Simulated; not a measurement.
Surface energy of the (322) surface of fcc Rh in its 1x1 cell, outermost plane spacing 0.46 Å in the ideal cut, worked from total energies, which count from the potentials' own zero.

Level of theory: PBE (plane waves to 420 eV, PAW).

Slab: 23 atoms, 10.2 Å thick at the start (thin: gaps and levels are the slab's own); k 14x4x1, smearing 0.1 eV, dipole-corrected; all atoms relaxed; symmetry of the start imposed; no spin, no spin-orbit, no U.

```tsv
quantity	value
slab, Rh23	-147257.9070 eV
bulk cell, Rh, on the slab's in-plane mesh	-6402.8883 eV
area of one face	30.241 Å²
```

### Question
What surface energy follows, as the mean over the slab's two faces?

### Answer
the slab holds N = 23 bulk cells, so E(slab) − N·E(bulk) = 8.524 eV. Divided by 2A = 60.48 Å² this is 140.9 meV/Å², and with 1 eV/Å² = 16.02 J/m², γ = 2.26 J/m².
